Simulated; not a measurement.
# A computed series for Cs: element substitutions

Consider Cs in the bcc (W type) structure (space group Im-3m, No. 229; a = 6.011 Å).

Each row replaces one element on all its sites; cell and atoms are relaxed.

Levels (PAW): PBEsol (420 eV, no SOC); r2SCAN (500 eV, no spin-orbit coupling).

Pressures by level, all at the geometries relaxed with PBEsol:

| case | PBEsol | r2SCAN |
|---|---|---|
| base | 0.0 GPa | 0.3 GPa |
| Cs → La | 0.0 GPa | … |
| Cs → Na | 0.0 GPa | 0.3 GPa |

Question: What belongs in the blanks?

Answer: 
- Cs → La, r2SCAN: 2.8 GPa

Single points use the geometry relaxed with PBEsol. Their cutoffs differ, which shifts pressures a little. No phonon test of stability was made. For La in this form, whether it has been made was not checked. The final runs are not spin-polarised. This is not the structure that La has at room temperature and ambient pressure.
